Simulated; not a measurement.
The reference is GeSe in the GeS type structure (space group Pnma, No. 62; a = 10.967 Å, b = 3.798 Å, c = 4.546 Å; layered, stacked along the Cartesian x axis).

The values are results of an electronic-structure code, r2SCAN+rVV10, PAW, cutoff 500 eV, no spin-orbit coupling, not measurements.

Now apply this change: a free-standing slab of 3 layers (12 atoms, 4 a layer) is cut normal to the stacking axis, with 15 Å of vacuum and the in-plane cell relaxed.

Problem. What does the calculation give for the excess energy per area of both faces after the change?

Solution. The excess energy per area of both faces (slab less bulk energy over the cell's area: twice a surface energy) comes out as 0.50 J/m².

Problem. Estimate the effect on the gap character.

Solution. The gap character comes out as indirect, Γ → Γ–X (71 % along).

The excess energy carries the mismatch between the slab's and the bulk's meshes. Whether these cells are dynamically stable was not tested. Labels are those of the standard path for the cell's own space group.
